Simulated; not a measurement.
Starting geometry of a relaxation of a model of amorphous Hf18O39Sc2, as a machine-learned potential (CHGNet) left it. It is a model cell: composition and starting density were chosen by hand, and all elements were melted together.

```yaml
crystal:
  lattice:
    - [9.13629, 0.00000, 0.00000]
    - [0.00000, 9.13629, 0.00000]
    - [0.00000, 0.00000, 9.13629]
  atoms:
    - { symbol: Hf, position: [0.65173, 0.80500, 0.50721] }
    - { symbol: Hf, position: [0.91873, 0.09040, 0.61328] }
    - { symbol: Hf, position: [0.83507, 0.66584, 0.85523] }
    - { symbol: Hf, position: [0.69355, 0.81655, 0.15062] }
    - { symbol: Hf, position: [0.97779, 0.27114, 0.93375] }
    - { symbol: Hf, position: [0.57384, 0.44264, 0.95050] }
    - { symbol: Hf, position: [0.83039, 0.14349, 0.27385] }
    - { symbol: Hf, position: [0.23919, 0.99406, 0.43507] }
    - { symbol: Hf, position: [0.29837, 0.18976, 0.80051] }
    - { symbol: Hf, position: [0.44287, 0.54869, 0.65487] }
    - { symbol: Hf, position: [0.67079, 0.08588, 0.89743] }
    - { symbol: Hf, position: [0.05709, 0.69291, 0.56658] }
    - { symbol: Hf, position: [0.54937, 0.14827, 0.53694] }
    - { symbol: Hf, position: [0.10435, 0.92107, 0.07295] }
    - { symbol: Hf, position: [0.35079, 0.25089, 0.17174] }
    - { symbol: Hf, position: [0.33195, 0.64487, 0.25824] }
    - { symbol: Hf, position: [0.61916, 0.44475, 0.34215] }
    - { symbol: Hf, position: [0.43854, 0.82073, 0.88350] }
    - { symbol: O, position: [0.48801, 0.21951, 0.00562] }
    - { symbol: O, position: [0.49354, 0.62725, 0.42809] }
    - { symbol: O, position: [0.47944, 0.46896, 0.16563] }
    - { symbol: O, position: [0.74458, 0.29577, 0.90917] }
    - { symbol: O, position: [0.16376, 0.72271, 0.14276] }
    - { symbol: O, position: [0.06885, 0.25065, 0.72005] }
    - { symbol: O, position: [0.66345, 0.54532, 0.77272] }
    - { symbol: O, position: [0.24378, 0.95188, 0.90720] }
    - { symbol: O, position: [0.76085, 0.93116, 0.34667] }
    - { symbol: O, position: [0.76990, 0.21185, 0.48345] }
    - { symbol: O, position: [0.65952, 0.84939, 0.91175] }
    - { symbol: O, position: [0.46356, 0.96284, 0.45026] }
    - { symbol: O, position: [0.98132, 0.11794, 0.10846] }
    - { symbol: O, position: [0.55019, 0.38229, 0.54313] }
    - { symbol: O, position: [0.48166, 0.06294, 0.76859] }
    - { symbol: O, position: [0.48917, 0.77016, 0.67194] }
    - { symbol: O, position: [0.80172, 0.36432, 0.23348] }
    - { symbol: O, position: [0.22793, 0.77129, 0.41766] }
    - { symbol: O, position: [0.24797, 0.41557, 0.29177] }
    - { symbol: O, position: [0.95885, 0.48430, 0.97992] }
    - { symbol: O, position: [0.46766, 0.78588, 0.13263] }
    - { symbol: O, position: [0.71490, 0.60051, 0.04702] }
    - { symbol: O, position: [0.30420, 0.17692, 0.56253] }
    - { symbol: O, position: [0.52372, 0.22625, 0.31728] }
    - { symbol: O, position: [0.41747, 0.36414, 0.78579] }
    - { symbol: O, position: [0.90649, 0.80018, 0.05976] }
    - { symbol: O, position: [0.00028, 0.53336, 0.41520] }
    - { symbol: O, position: [0.24961, 0.04464, 0.21933] }
    - { symbol: O, position: [0.03973, 0.68220, 0.78063] }
    - { symbol: O, position: [0.40635, 0.61162, 0.88816] }
    - { symbol: O, position: [0.88943, 0.07257, 0.83422] }
    - { symbol: O, position: [0.20045, 0.26474, 0.98935] }
    - { symbol: O, position: [0.70757, 0.99889, 0.62860] }
    - { symbol: O, position: [0.69862, 0.04469, 0.11170] }
    - { symbol: O, position: [0.73786, 0.65359, 0.31436] }
    - { symbol: O, position: [0.06240, 0.92711, 0.57357] }
    - { symbol: O, position: [0.22863, 0.53146, 0.59806] }
    - { symbol: O, position: [0.03526, 0.15877, 0.41355] }
    - { symbol: O, position: [0.82400, 0.72548, 0.61484] }
    - { symbol: Sc, position: [0.91757, 0.56209, 0.19025] }
    - { symbol: Sc, position: [0.13641, 0.36437, 0.47765] }
```

Method: PBE, scalar-relativistic without spin-orbit coupling (plane waves to 420 eV, PAW). Sampling: the zone centre alone; Fermi-Dirac width 0.02 eV; no spin polarisation. The cell may change its volume and shape.

Neighbours within Hf-Hf 3.34 Å, Hf-O 2.84 Å, Hf-Sc 3.38 Å, O-O 1.58 Å, O-Sc 2.60 Å, Sc-Sc 3.41 Å count as bonded. Two cations that share two anions don't count as bonded, nor two that share one unless they lie closer than Hf-Hf 3.25 Å, Hf-Sc 3.28 Å, Sc-Sc 3.32 Å.

Task: What does the relaxation do?

Result: The energy falls by 13 meV/atom in 14 steps, and the largest force component goes from 0.64 to 0.020 eV/Å. The run converged. The volume changes by -2.7 %, to 742.0 Å³ (the energy change holds a step of up to some meV/atom where a fresh plane-wave basis is taken at the new cell). Stress components of up to 0.0 GPa stay. Mean coordination at one set of cut-offs (metal atoms count anions alone where O, N, F or Cl are present): Hf 6.39 to 6.56, O 3.26 to 3.31, Sc 6.00 to 5.50.

Task: Which 12 atoms move most, and how (Å, apart from the cell's own change and a common shift)?

Result: 
```csv
atom,dx,dy,dz
O49,0.29,-0.30,0.20
O23,0.13,0.20,-0.29
Hf14,-0.15,0.16,-0.30
O22,0.04,-0.11,-0.19
O47,0.07,0.16,0.13
Hf11,0.11,-0.15,-0.10
O31,-0.02,0.17,0.09
O51,0.07,0.06,0.17
O36,-0.13,-0.04,-0.13
O26,0.06,0.13,-0.12
O42,0.15,-0.07,-0.04
O54,0.14,-0.02,0.09
```
